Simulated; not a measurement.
The reference is KCl in the rock salt structure (space group Fm-3m, No. 225).

```
KCl
1.0
    0.00000     3.12185     3.12185
    3.12185     0.00000     3.12185
    3.12185     3.12185     0.00000
Cl K
1 1
Direct
  0.00000   0.00000   0.00000
  0.50000   0.50000   0.50000
```

Cartesian axes are those of the cell as printed.

Level of theory: DFT with PBEsol, PAW potentials and a 420 eV plane-wave cutoff, without spin-orbit coupling.

Modification: every lattice vector is shortened by 2.25 %, atoms relaxed at fixed cell.

Predict the stress tensor and what it implies for the stiffness.

Stress of the strained cell less that of the base (GPa, compression positive):
```
   1.49    0.00    0.00
   0.00    1.49    0.00
   0.00    0.00    1.49
```

Then B = −ΔP/(ΔV/V₀) with ΔV/V₀ = -0.0660 gives secant stiffness values (nonlinear terms included at this strain): B ≈ 23 GPa.

As a check, the harmonic strain energy −½ V₀ Δσ:ε is 9.6 meV/atom; the computed energy rise is 8.7 meV/atom.

No phonon test of stability was made.
